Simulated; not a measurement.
Start of a relaxation of (Ga,In)2O3 alloy cell GaIn3O6 (kappa-alumina start), prepared with a machine-learned potential:

```xyz
40
Lattice="5.5072 -0.0143 0.0066 -0.0246 9.4590 0.0021 0.0122 0.0023 10.0894" Properties=species:S:1:pos:R:3 pbc="T T T"
In     3.8506     1.4200     2.0242
In     1.6702     7.9356     7.0927
In     4.4363     5.9210     7.1582
In     1.1959     3.4706     2.0709
In     3.7262     7.8582     0.1716
In     1.6983     1.5562     5.2875
In     4.4730     3.2064     5.2244
Ga     1.0220     6.2200     0.1967
In     1.0033     0.3242    -0.0019
In     4.4681     9.1685     5.1305
Ga     1.7074     5.0417     5.0521
Ga     3.8579     4.4045    -0.0598
In     3.7996     1.5758     7.9982
In     1.6443     7.9321     2.9346
In     4.4090     6.1082     2.9123
Ga     1.2079     3.4823     8.1316
O      5.3850     4.8664     1.2948
O      0.3152     4.5021     6.5046
O      2.8189     0.0977     6.5267
O      2.5974     9.3450     1.3849
O      1.7673     7.8221     9.1935
O      3.5481     1.5489     4.0790
O      0.9151     3.3570     4.1579
O      4.6801     6.1043     9.2471
O      0.0840     7.6286     1.3365
O      5.2623     1.5244     6.3218
O      2.6310     3.0444     6.6257
O      2.6522     6.4170     1.4069
O      2.5173     6.1487     6.4448
O      3.1188     3.2675     1.3270
O      0.3133     1.6594     1.5377
O      5.2065     7.7687     6.6183
O      1.8596     1.8286     8.8682
O      3.5583     7.8186     3.7999
O      0.7625     6.2246     3.9438
O      4.8545     3.3088     8.8166
O      3.4051     4.7001     4.2023
O      2.0394     4.8025     9.2843
O      4.6009     0.0759     9.2820
O      0.8150     9.4501     4.1519
```

The numbers are results of r2SCAN (plane waves to 500 eV, PAW), not measurements. Scalar-relativistic, without spin–orbit coupling. Its k-point mesh 5×3×3, Fermi–Dirac width 0.01 eV.

Held fixed: nothing of the cell; free forces relaxed under 0.03 eV/Å.

**Question.** What does it relax into, and how much energy is released?

**Answer.** The energy falls by 0.626 eV, and the end has space group P1.

```xyz
40
Lattice="5.4675 0.0020 0.0059 0.0033 9.4146 0.0361 0.0114 0.0387 9.6612" Properties=species:S:1:pos:R:3 pbc="T T T"
In     3.8512     1.3508     1.7138
In     1.6123     8.0138     6.5576
In     4.3810     5.9425     6.7270
In     1.1908     3.4260     1.8544
In     3.7043     7.8206     0.0736
In     1.7243     1.5800     5.0114
In     4.4749     3.1782     4.9085
Ga     1.0072     6.2283     0.1315
In     1.0047     0.2860    -0.0071
In     4.4453     9.1921     4.9808
Ga     1.7451     4.9408     4.9197
Ga     3.7872     4.5037     0.0104
In     3.7365     1.7026     7.6823
In     1.7064     7.8441     2.8577
In     4.4457     6.1110     2.8117
Ga     1.0978     3.5185     7.8086
O      5.3730     4.9024     1.2576
O      0.2918     4.4748     6.2530
O      2.8306     0.2422     6.3359
O      2.5751     9.1924     1.3924
O      1.7631     7.8583     8.7209
O      3.5726     1.5106     3.8215
O      0.9670     3.3295     3.9426
O      4.6407     6.1390     8.8091
O      0.1207     7.5992     1.2849
O      5.2800     1.5969     6.0926
O      2.6378     3.1463     6.2641
O      2.7180     6.3066     1.3034
O      2.4360     6.1696     6.2208
O      3.1429     3.2605     1.3092
O      0.4077     1.5357     1.6348
O      5.0550     7.8592     6.5269
O      1.8012     1.9197     8.5472
O      3.6175     7.7924     3.7063
O      0.8265     6.1706     3.8388
O      4.7641     3.3606     8.5389
O      3.4705     4.7708     4.1050
O      1.9651     4.8047     8.9099
O      4.4561     0.3438     9.1519
O      1.0010     9.1256     4.3777
```
